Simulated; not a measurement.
The reference is HfS₂ in the CdI2 type structure (space group P-3m1, No. 164; layered, stacked along the Cartesian z axis).

```
CELL_PARAMETERS angstrom
      3.60570     0.00000     0.00000
     -1.80285     3.12262     0.00000
      0.00000     0.00000     5.76762
ATOMIC_POSITIONS crystal
  Hf 0.00000 0.00000 0.00000
  S  0.33333 0.66667 0.25252
  S  0.66667 0.33333 0.74748
```

Calculations: plane-wave PAW DFT at the PBE-D3(BJ) level (unnamed code 420 eV), without spin-orbit coupling.

Before the change:

The smallest direct gap is 1.81 eV. The volume per atom is 21.65 Å³.

Perturbation: cell and atoms relaxed at a pressure of 3 GPa.

Question: What does the calculation give for the mean gap deformation potential ΔEg/Δln V (Eg being the fundamental, indirect gap), smallest direct gap and volume per atom after the change?

Answer: The mean gap deformation potential ΔEg/Δln V is +5.4 eV for the indirect gap; the smallest direct gap drops by 0.253 eV to 1.55 eV; the volume per atom shrinks by 1.42 Å³ (21.65 Å³ → 20.23 Å³).

Spin-orbit coupling, missing from the scalar runs, can matter with Hf. Load acts through the strain it causes; cell and atoms are relaxed under it. Stability against distortions was not tested.
